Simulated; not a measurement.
We consider SiS2 (Ibam, No. 72), described by LDA (plane waves, PAW).

Run with plane-wave cutoff 520 eV, 8×8×8 k mesh, Fermi–Dirac smearing 0.01 eV, scalar-relativistic PAW data made under PBE.

Computed at the level's own relaxed cell.

Q: Give the computed band gap, smallest direct gap on the k points sampled and direct gap at Γ.

A: 
- band gap: 2.46 eV (indirect)
- smallest direct gap on the k points sampled: 2.59 eV
- direct gap at Γ: 3.56 eV

Note: the volume lies 7 % below that of the published cell.

Static lattice: no zero-point or thermal effects.

Computing time: about 40 core-seconds (a rough figure).
